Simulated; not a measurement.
Starting structure for Cu on the (0001) surface of alpha quartz (every outer O closed by H; a constructed slab, bottom: O), one in a cell of 22 Å², started at the site 'top H #2'.

Host crystal: alpha quartz, with a band gap (PBE, scalar-relativistic without spin-orbit coupling).

```xyz
22
Lattice="5.0211 0.0000 0.0000 -2.5106 4.3484 0.0000 0.0000 0.0000 30.5000" Properties=species:S:1:pos:R:3 pbc="T T T"
O      1.0839     3.5127    10.6099
O      1.3380     0.7784    10.7492
Si     1.0925     2.1638    11.5712
O     -0.4198     1.9726    12.1494
O      2.1200     2.4633    12.8055
Si    -1.4039     2.2753    13.4079
O     -0.8921     3.6150    14.1668
O      3.5810     1.0468    14.4764
Si     2.5945     0.0017    15.2426
O      1.0708     3.3049    16.0082
O      1.6192     0.7368    16.3190
Si     1.1073     2.0768    17.0772
O     -0.3901     1.8889    17.6796
O      2.0913     2.3801    18.3357
Si    -1.4174     2.1887    18.9139
O     -1.1718     3.5740    19.7359
O      3.5950     0.8396    19.8751
H      1.9388     3.9866    10.5500
H      2.2083     0.3214    10.6551
H     -0.3015     4.0311    19.8298
H      4.4500     0.3659    19.9347
Cu    -0.3015     4.0311    21.5147
```

These are PBE (plane waves to 420 eV, PAW) values and carry that method's errors.

Set-up: 22 atoms, 9.4 Å thick at the start with caps and adatoms under the adsorbate (thin: gaps and levels are the slab's own); mesh 5x5x1; 0.01 eV smearing; dipole correction on; 10 atoms held, the rest relaxed; no symmetry held; spin-polarised, no spin-orbit, no U, no dispersion correction. Held atoms (counted from 1): 1, 2, 3, 4, 5, 6, 7, 8, 18, 19.

Which atoms move most when this structure relaxes, how far, and what energy is gained?

the energy falls by 0.93 eV. The run ends with a moment of 0.5 μB a cell, a value that depends on the mesh. At the end it is bonded to O. In PBE it is, or lies within 0.03 eV of, the lowest of the starts that converged. Moves over a fifth of the largest (Å, atoms counted from 1):

```
atom     Δx     Δy    Δz
----  -----  -----  ----
Cu22  -1.71  -0.19  0.17
H21   -0.39   0.11  0.59
O16    0.27  -0.30  0.31
```

Path of the relaxation:

```tsv
step	E − E_final (eV)	largest force component (eV/Å)
1	0.927	2.227
3	0.483	0.729
6	0.273	0.137
8	0.230	0.084
11	0.137	0.200
13	0.045	0.224
17	0.003	0.070
20	0.000	0.022
```
